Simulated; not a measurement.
# Nb: response to strain

Start from Nb in the bcc (W type) structure (space group Im-3m, No. 229; a = 3.311 Å; relaxed with 0.1 eV smearing). Axes: x, y, z lie along the cube axes.

Strains are applied to the cell and any free atomic positions relax; under biaxial strain the out-of-plane vector relaxes too.

Calculations: PBE, PAW, 420 eV (spin-orbit coupling left out), earlier PAW set.

Candidates:
(a) biaxial strain −0.59 %, plane normal [001], relaxed out of plane
(b) strain tensor (xx, yy, zz, yz, xz, xy) = (−0.92, +0.42, +0.05, −1.16, −0.05, −1.24) %
(c) tensor shear ε_xy = −3.44 %
(d) strain tensor (xx, yy, zz, yz, xz, xy) = (+0.19, −0.45, −0.89, +0.88, +0.05, +1.96) %
(e) isotropic strain +1.62 %

Notes on the quantities. energy relative to the base: free energy F.

**Question.** Order them by energy relative to the base, lowest first.

**Answer.** (a) biaxial strain −0.59 %, plane normal [001], relaxed out of plane (+0.9 meV/atom), (b) strain tensor (xx, yy, zz, yz, xz, xy) = (−0.92, +0.42, +0.05, −1.16, −0.05, −1.24) % (+1.9 meV/atom), (d) strain tensor (xx, yy, zz, yz, xz, xy) = (+0.19, −0.45, −0.89, +0.88, +0.05, +1.96) % (+3.5 meV/atom), (c) tensor shear ε_xy = −3.44 % (+4.4 meV/atom), (e) isotropic strain +1.62 % (+22 meV/atom)

Stability against distortions was not tested. All final runs are without spin polarisation.
